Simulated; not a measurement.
# A computed series for TiPbO3: pressure series

The parent structure is TiPbO3 in the cubic perovskite structure (space group Pm-3m, No. 221; a = 3.9350 Å).

Cell and atoms are relaxed at each pressure.

Levels (PAW): r2SCAN (500 eV, without spin-orbit coupling); HSE06 (420 eV, scalar-relativistic without spin-orbit coupling).

Band gaps by level, all at the geometries relaxed with r2SCAN:

```tsv
case	r2SCAN	HSE06
base	1.92 eV	2.73 eV
P = −1 GPa	1.93 eV	?
P = 1.8 GPa	1.91 eV	2.72 eV
P = 9 GPa	1.86 eV	?
P = 18 GPa	1.79 eV	?
P = 30 GPa	1.70 eV	2.48 eV
P = 45 GPa	1.57 eV	?
P = 60 GPa	1.44 eV	2.21 eV
```

Question: What belongs in the blanks?

Answer: 
- P = −1 GPa, HSE06: 2.74 eV
- P = 9 GPa, HSE06: 2.66 eV
- P = 18 GPa, HSE06: 2.59 eV
- P = 45 GPa, HSE06: 2.35 eV

Higher levels are single points at the geometry relaxed with the first level. HSE06 gaps are upper bounds (no full band path). Spin-orbit coupling is missing from the scalar runs, and it is large for Pb. Relaxations can't break the symmetry they start with, and stability was not tested. The cell may lie outside the range where this phase exists. No spin polarisation for TiPbO3.
